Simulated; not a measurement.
# SnO: pressure series

Consider SnO (space group P4/nmm, No. 129; a = 3.7701 Å, c = 4.5598 Å; layered, stacked along the Cartesian z axis).

Cell and atoms are relaxed at each pressure.

All numbers come from an electronic-structure code, PBEsol-D3(BJ), PAW, cutoff 420 eV, no spin-orbit coupling.

Candidates:
(a) pressure 0.7 GPa
(b) pressure 5 GPa
(c) pressure 10 GPa

Base values:

| Property | Result |
|---|---|
| c/a ratio | 1.209 |

Problem. Order them by c/a ratio, lowest first.

Solution. (c) pressure 10 GPa (1.154), (b) pressure 5 GPa (1.173), (a) pressure 0.7 GPa (1.202)

Load acts through the strain it causes; cell and atoms are relaxed under it. Whether these cells are dynamically stable was not tested. Competing high-pressure phases were not computed. All final runs are without spin polarisation.
